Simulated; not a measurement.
Sb on the Pb site in orthorhombic CsPbBr3 (start: the Pb site; 80-site cell, 1×2×1 shifted sampling). All values below come from PBE without spin–orbit coupling, PAW (plane waves to 420 eV). Total energies of the localised charge states, counted from that of charge +1, and their image corrections (point charge with alignment); the host's valence-band maximum lies at 2.748 eV on the cells' energy zero and its gap is 2.13 eV.

```
charge         moment (μB)  E − E(first) (eV)  correction (eV)
------  ------------------  -----------------  ---------------
+1      not spin-polarised              0.000            0.036
0                      1.0              4.394            0.000
−1      not spin-polarised              8.975            0.038
```

Problem. Derive the transition levels above the valence-band maximum and say which of them are thermodynamic.

Solution. A level is the Fermi energy at which two charges have equal formation energy: ε(q/q′) = [E(q′) + corr(q′) − E(q) − corr(q)] / (q − q′) − E_VBM.
ε(+1/0) = [(4.394 + 0.000) − (0.000 + 0.036)] / 1 − 2.748 = 1.61 eV
ε(0/−1) = [(8.975 + 0.038) − (4.394 + 0.000)] / 1 − 2.748 = 1.87 eV
Thermodynamic levels at least 0.1 eV inside the gap: (+1/0) at 1.61 eV; (0/−1) at 1.87 eV. They hold to tenths of an eV in this cell. Spin–orbit coupling, left out here, strongly lowers the conduction band of lead halides, so levels this high in the gap might not stay inside it. Charges with a result: +1, 0, −1. Others weren't obtained, and one of them could lie lower, also by skipping a charge. Flagged in the runs: a host whose relaxation on this sampling wasn't shown to rest, a strain field that reaches the edge of the cell.
